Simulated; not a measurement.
## How the band gap of WS₂ (within 0.1 Å of P-6m2, No. 187, 9 atoms in the cell; start mp-1025571; a measured phase of this formula has another space group) moves with the method

No measured value is used here.

```json
[
 {"level (code)": "LDA", "value (eV)": "1.09", "cell (Å³/atom)": "25.71"},
 {"level (code)": "PBEsol", "value (eV)": "1.33", "cell (Å³/atom)": "26.97"},
 {"level (code)": "PBEsol+SOC", "value (eV)": "0.87 (indirect)", "cell (Å³/atom)": "17.99"},
 {"level (code)": "r²SCAN", "value (eV)": "1.48", "cell (Å³/atom)": "27.94"},
 {"level (code)": "r²SCAN+SOC", "value (eV)": "1.02 (indirect)", "cell (Å³/atom)": "17.99"},
 {"level (code)": "r²SCAN+rVV10", "value (eV)": "1.23", "cell (Å³/atom)": "18.67"}
]
```

Computed values are for a static lattice. Spin–orbit coupling is included only where a level's name says +SOC; with heavier elements it mostly lowers gaps and can invert bands. The crystal itself was run without spin with LDA, PBEsol, r²SCAN, r²SCAN+rVV10; a magnetic state was not tried in these runs. Values are at the level's own relaxed cell, and these cells are of two kinds. With LDA, PBEsol and r²SCAN, the cell kept a vacuum after every three layers, so these gaps are for three-layer slabs and the volumes include the vacuum. The r²SCAN+rVV10 and PBE-D3(BJ) cells closed up to a bulk crystal without vacuum, in which one of the three spacings between layers is wider than the other two. Between the two kinds, gaps differ by structure as well as by method, so the drop from PBEsol to PBEsol+SOC, or from r²SCAN to r²SCAN+SOC, is not the effect of spin–orbit coupling alone. PBEsol+SOC is at the PBE-D3(BJ) cell; r²SCAN+SOC at the PBE-D3(BJ) cell. Cutoffs differ between the levels. The program's density-functional and Hartree–Fock values are scalar-relativistic unless marked +SOC, with PAW data made under PBE.

A start named mp-… is a Materials Project structure, which need not be a measured phase.

The program is a quantum-chemistry and plane-wave code.
